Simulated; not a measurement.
## SiSe2 (space group Ibam, No. 72; made of chains)

```cif
data_Se4Si2
_chemical_formula_sum 'Se4 Si2'
_space_group_name_H-M_alt 'P 1'
_space_group_IT_number 1
_cell_length_a 7.17539
_cell_length_b 7.17539
_cell_length_c 7.17539
_cell_angle_alpha 125.104
_cell_angle_beta 76.510
_cell_angle_gamma 131.163
loop_
_space_group_symop_operation_xyz
  'x, y, z'
loop_
_atom_site_label
_atom_site_type_symbol
_atom_site_fract_x
_atom_site_fract_y
_atom_site_fract_z
_atom_site_occupancy
Se1 Se 0.39015 0.31084 0.70100 1
Se2 Se 0.89015 0.18916 0.07931 1
Se3 Se 0.10985 0.81084 0.92069 1
Se4 Se 0.60985 0.68916 0.29900 1
Si1 Si 0.25000 0.25000 0.00000 1
Si2 Si 0.75000 0.75000 0.00000 1
```

Method: PBE, spin-orbit coupling left out. k-mesh 8×8×8 (Γ-centred); smearing 0.05 eV (Fermi–Dirac).

| Property | Value |
|---|---|
| Volume per atom | 36.85 Å³ |
| Density | 2.79 g/cm³ |
| Band gap | 2.21 eV, indirect, Σ₀–Γ (12 % along) → k = (3/8, 3/8, -3/8) in the run's primitive reciprocal basis |
| Electron mass | 1.1 mₑ along a, 1.3 mₑ along b, 1.0 mₑ along c (axes of the conventional orthorhombic cell, a = 6.61, b = 11.27, c = 5.93 Å, not of the primitive cell above) |
| Total energy | -3858.449 eV/atom (σ→0; compares only within this code and set-up) |

Effective masses come from finite differences of ±0.01 Å⁻¹. No phonon test of stability was made. No dispersion term is included, though the crystal is made of layers, chains or molecules, so its spacings can come out too wide.
